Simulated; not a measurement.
Start from InSb in the zinc blende structure (space group F-43m, No. 216; a = 6.6351 Å). Axes: x, y, z lie along the cube axes.

Method: PBE/PAW, scalar-relativistic without spin-orbit coupling.

For the base:

Shortest interatomic distance: 2.873 Å
Band gap: zero
Pressure: 0.0 GPa

One thing is altered: biaxial strain −1.25 %, plane normal [111], relaxed out of plane (Cartesian); in-plane vectors clamped, the third vector and the atoms free.

Task: Predict the new energy relative to the base, shortest interatomic distance, band gap and pressure.

Result: The energy rises by 2.9 meV/atom; the shortest interatomic distance decreases by 0.021 Å, from 2.873 Å to 2.852 Å; the band gap remains zero; the pressure (mean of the normal stresses, compression positive) goes from zero to 0.7 GPa.

With Sb present, leaving out spin-orbit coupling can change the band edges. Stability against distortions was not tested. The final runs are not spin-polarised. The zero or small gap of InSb can change with the level of theory.
